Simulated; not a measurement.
The reference is Tl₂S in the anti-fluorite structure (space group Fm-3m, No. 225; a = 7.375 Å; a hypothetical phase, not in the database extracts checked). Axes: x, y, z lie along the cube axes.

(Cell as relaxed with PBE.)

Levels (PAW): PBE (420 eV, no SOC); PBEsol (420 eV, no spin-orbit coupling).

Each level relaxes its own structure.

| base | PBE | PBEsol |
|---|---|---|
| volume per atom | 33.43 Å³ | 30.46 Å³ |
| lattice parameter a | 7.375 Å | 7.150 Å |

Now apply this change: uniaxial strain ε_zz = −0.62 %, all other strain components held at zero, atoms relaxed at fixed cell.

```json
[
 {"quantity": "energy relative to the base (free energy F)", "PBE": "+0.1 meV/atom", "PBEsol": "+0.1 meV/atom"},
 {"quantity": "shortest interatomic distance", "PBE": "3.187 Å", "PBEsol": "3.090 Å"},
 {"quantity": "pressure (mean of the normal stresses, compression positive)", "PBE": "0.2 GPa", "PBEsol": "0.2 GPa"}
]
```

PBE's shortest interatomic distance lies 0.097 Å above PBEsol's (3.1 %); the two agree on the energy relative to the base and pressure. Neither level is exact; PBEsol is the comparison here, not a measurement.

Stability against distortions was not tested. The final runs are not spin-polarised.
